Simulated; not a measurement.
Start from ZrN in the rock salt structure (space group Fm-3m, No. 225; a = 4.5952 Å). Axes: x, y, z lie along the cube axes.

(Cell as relaxed with PBE.)

Levels (PAW, earlier PAW set): PBE (420 eV, without spin-orbit coupling); r2SCAN (500 eV, no spin-orbit coupling).

Each level relaxes its own structure.

```
base                        PBE      r2SCAN
-------------------  ----------  ----------
volume per atom        12.13 Å³    12.06 Å³
lattice parameter a  8.684 bohr  8.667 bohr
band gap                   zero        zero
```

It is then changed as follows: a free-standing slab of 5 layers (10 atoms, 2 a layer) is cut normal to the z axis, with 15 Å of vacuum and the in-plane cell held at bulk.

```json
[
 {"quantity": "excess energy per area of both faces (slab less bulk energy over the cell's area: twice a surface energy) (uncertain by up to 0.2 J/m²)", "PBE": "2.8 J/m²", "r2SCAN": "?"},
 {"quantity": "shortest interatomic distance", "PBE": "4.117 bohr", "r2SCAN": "?"}
]
```

Q: Given the PBE results, estimate those of r2SCAN.

A: 
- excess energy per area of both faces (slab less bulk energy over the cell's area: twice a surface energy) (uncertain by up to 0.2 J/m²), r2SCAN: 3.1 J/m²
- shortest interatomic distance, r2SCAN: 4.116 bohr

PBE's excess energy per area of both faces lies 0.38 J/m² below r2SCAN's. Neither level is exact; r2SCAN is the comparison here, not a measurement.

Slab and bulk use different k-meshes, which limits the precision of the excess energy. Stability against distortions was not tested. The final runs are not spin-polarised. An odd electron count without spin: ZrN.
